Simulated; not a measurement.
Consider interstitial Li in LaNbO4 (C2/c), charge state +1. The step: a direct jump of one Li atom; the atom moves 3.23 Å along (-0.49, 0.15, -0.49) of the unit cell; the moving atom starts with neighbours 2 O at 2.04, O at 2.05, O at 2.06, O at 2.29, O at 2.32 Å and ends with 2 O at 2.04, O at 2.05, O at 2.06, O at 2.29, O at 2.32 Å. DFT values are from the program (plane-wave PAW, 420 eV unless said) in a cell of 96 host sites, spin-restricted, static, with no finite-size correction. The charge state is imposed; whether it is stable for some Fermi level was not computed. Sites that were not tried may lie lower. For the PBE band: the saddle point's order was not checked, and it lies on a symmetry element of the cell, where a band can be held.

```tsv
Level	Forward barrier (eV)	Cost of the band or of the saddle's single point
CHGNet universal potential (has no charge state), its own band	1.02	-
PBE, the Γ point alone, band relaxed	1.33	about 30 core-minutes (a rough figure)
PBE, a 2×2×2 k-point mesh shifted by half a step, same geometries	1.32	around 10 core-minutes (rough)
r2SCAN at 500 eV, the Γ point alone, same geometries	(withheld)	around 3.0 core-minutes (rough)
```

Task: Complete the blanks.

Result: 
- r2SCAN at 500 eV, the Γ point alone, same geometries, Forward barrier (eV): 1.37

The program is an electronic-structure code.
